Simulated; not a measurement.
This concerns the energy of the planar defects of cell A: its excess over the perfect crystal divided by two times its cross-section, so a mean of the two. Reaction: 56 Ru (hcp) → cell A.

Cell A: a periodic cell of Ru (hcp, P6₃/mmc) with two planar defects, composition Ru56, 24.0 Å² in cross-section and 32.5 Å long, its in-plane vectors held at the host's; spin state with PBE: run without spin, k-point mesh 8×7×1.
```xyz
56
Lattice="4.7145 0.0000 0.0000 0.0000 5.0827 -0.1147 0.0000 -0.7284 32.4775" Properties=species:S:1:pos:R:3 pbc="T T T"
Ru     3.1305     4.5272    -0.0237
Ru     0.7685     3.8364     1.0742
Ru     1.5888     1.2951     1.1315
Ru     3.9413     1.9858     0.0336
Ru     3.1386     3.1368     2.2786
Ru     0.7857     2.4392     3.4223
Ru     1.5715    -0.1021     3.4796
Ru     3.9332     0.5954     2.3359
Ru     3.1400     1.7273     4.6019
Ru     0.7865     1.0307     5.7583
Ru     1.5708     3.5720     5.7009
Ru     3.9318     4.2686     4.5446
Ru     3.1425     0.3246     6.9287
Ru     0.7852     4.7063     7.9758
Ru     1.5720     2.1650     8.0331
Ru     3.9293     2.8659     6.8714
Ru     3.1438     4.0001     9.1462
Ru     0.7827     3.3036    10.3026
Ru     1.5746     0.7622    10.3599
Ru     3.9280     1.4588     9.2036
Ru     3.1430     2.5916    11.4822
Ru     0.7814     1.8941    12.6259
Ru     1.5759     4.4354    12.5686
Ru     3.9288     0.0503    11.5395
Ru     3.1257     1.1944    13.8303
Ru     0.7733     0.5037    14.9282
Ru     1.5840     3.0450    14.8709
Ru     3.9461     3.7358    13.7730
Ru     0.7678     4.5077    31.1782
Ru     3.1317     3.7444    29.9359
Ru     3.9401     1.2030    29.9932
Ru     1.5895     1.9664    31.2355
Ru     0.7689     3.0040    28.8712
Ru     3.1378     2.2512    27.6992
Ru     3.9340    -0.2901    27.7565
Ru     1.5884     0.4627    28.9286
Ru     0.7864     1.5037    26.5873
Ru     3.1409     0.7369    25.4417
Ru     3.9309     3.2782    25.3844
Ru     1.5709     4.0450    26.5299
Ru     0.7863    -0.0099    24.3197
Ru     3.1436     4.3124    23.0623
Ru     3.9282     1.7710    23.1196
Ru     1.5709     2.5315    24.2624
Ru     0.7836     3.5656    21.9403
Ru     3.1436     2.7988    20.7948
Ru     3.9282     0.2575    20.8521
Ru     1.5736     1.0243    21.9977
Ru     0.7805     2.0513    19.6829
Ru     3.1261     1.2985    18.5108
Ru     3.9457     3.8398    18.4535
Ru     1.5768    -0.4901    19.7402
Ru     0.7744     0.5581    17.4462
Ru     3.1251    -0.2052    16.2039
Ru     3.9467     2.3361    16.1465
Ru     1.5829     3.0995    17.3888
```

Reference: Ru (hcp, P6₃/mmc), 2 atoms in the cell, the relaxed perfect crystal repeated, atoms not moved again; spin state with PBE: run without spin, k-point mesh 8×7×31 on the run's own vectors.

All numbers come from an electronic-structure code, plane waves with PAW, the program's default PAW set, cutoff 420 eV, 500 eV for r2SCAN. The structures are at rest with PBE, within the held lattices; other levels are single points on them. Neutral cells; Fermi-Dirac smearing of at most 0.10 eV in the solids, energies taken to zero width. The lattices are those relaxed with PBE, so at other levels the solids can be strained, which adds to the spread. Larger cells are relaxed from a start prepared with the learned potential CHGNet, on a coarser mesh till forces fall under 0.03 eV/Å, which some starts already meet. A dispersion term (D3(BJ), or D4 for r2SCAN) was computed beside these levels and is taken off wherever the name lacks it. No zero-point or thermal terms. Cells are local rest points, mostly with their start's symmetry. No correction for cell size. The meshes may leave some tens of mJ/m² unsettled. Cell A has symmetry P2₁/c within 0.02 Å and got no random move, so less symmetric positions, which may lie lower, weren't tried. Values are rounded to 10 mJ/m².

Problem. Estimate the value that PBE returns for this input.

Solution. 760 mJ/m², for 56 Ru (hcp) → cell A.

Problem. What do the other levels give, and how wide is the spread?

Solution. 
| Functional | value (mJ/m²) | less PBE |
|---|---|---|
| r2SCAN | 810 | 50 |

The levels shown span only 50 mJ/m², too little to tell them apart.
